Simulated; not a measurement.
Take a 20-atom supercell of PbTiO3 in the cubic perovskite structure (space group Pm-3m, No. 221; a = 3.966 Å) at its relaxed geometry as the base.

(Cell as relaxed with PBE.)

Levels (PAW): PBE (420 eV, no spin-orbit coupling); PBEsol (420 eV, scalar-relativistic without spin-orbit coupling).

Each level relaxes its own structure.

Modification: one Pb atom is replaced by Ti, atoms relaxed at fixed cell, starting from a slightly rattled geometry.

```csv
quantity,PBE,PBEsol
pressure,3.4 GPa,2.7 GPa
total moment of the cell,1.7 μB,1.3 μB
largest displacement of a host atom from its site in the perfect cell,0.39 Å,0.39 Å
shift of the substituted atom off its lattice site,1.05 Å,1.04 Å
gap of the supercell,zero,zero
```

PBE's pressure lies 0.7 GPa above PBEsol's; PBE's total moment of the cell lies 0.4 μB above PBEsol's; the two agree on the largest displacement of a host atom from its site in the perfect cell and gap of the supercell. Neither level is exact; PBEsol is the comparison here, not a measurement.

The magnetic state is the one reached from the starting moments; the real material's order can differ, and small cells can't hold many antiferromagnetic ones. In so small a cell the defect repeats every few ångströms: this is an ordered compound, not a dilute defect. The mesh was chosen for an insulator and is coarse for the gapless case. Spin-orbit coupling, missing from the scalar runs, can matter with Pb. No Hubbard U is applied, and correlation can decide whether such a compound is a metal. Spin-polarised in the final run: PBE Ti on a Pb site (antisite) and PBEsol Ti on a Pb site (antisite); the other runs are not. Many cubic perovskites are stable only at high temperature; the perfect cell was held cubic, without tilts or polar distortions. The rattled defect cell was free to distort, so its displacements can include the host's own polar instability as well as the defect's effect. This is not the structure that PbTiO3 has at room temperature and ambient pressure.
